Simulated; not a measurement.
**A computed series for PbI2: response to strain**

Consider PbI$_{2}$ in the CdI2 type structure (space group P-3m1, No. 164).

```yaml
crystal:
  lattice:
    - [4.55930, 0.00000, 0.00000]
    - [-2.27965, 3.94847, 0.00000]
    - [0.00000, 0.00000, 6.97268]
  atoms:
    - { symbol: Pb, position: [0.00000, 0.00000, 0.00000] }
    - { symbol: I, position: [0.33333, 0.66667, 0.27092] }
    - { symbol: I, position: [0.66667, 0.33333, 0.72908] }
```

Cartesian axes are those of the cell as printed.

Strains are applied to the cell and any free atomic positions relax.

Levels (PAW, earlier PAW set): PBE-D3(BJ) (420 eV, no SOC); r2SCAN (500 eV, no SOC); HSE06 (420 eV, no SOC); PBE+SOC (420 eV, noncollinear with spin-orbit coupling).

Band gaps by level, all at the geometries relaxed with PBE-D3(BJ):

| case | PBE-D3(BJ) | r2SCAN | HSE06 | PBE+SOC |
|---|---|---|---|---|
| base | 2.19 eV | 2.58 eV | 2.89 eV | 1.38 eV |
| isotropic strain −4.84 % | 1.90 eV | ? | 2.53 eV | ? |
| strain tensor (xx, yy, zz, yz, xz, xy) = (+1.07, +1.49, −1.88, −0.72, +1.59, −0.06) % | 2.15 eV | 2.53 eV | 2.85 eV | 1.36 eV |

### Question
Complete the table.

### Answer

- isotropic strain −4.84 %, r2SCAN: 2.30 eV
- isotropic strain −4.84 %, PBE+SOC: 1.06 eV

Single points use the geometry relaxed with PBE-D3(BJ). The hybrid gap comes from the SCF mesh plus the semilocal run's edge points and a few special points and is an upper bound. Differences between runs with and without spin-orbit coupling are approximate. With I and Pb present, leaving out spin-orbit coupling can change the band edges. Whether these cells are dynamically stable was not tested.
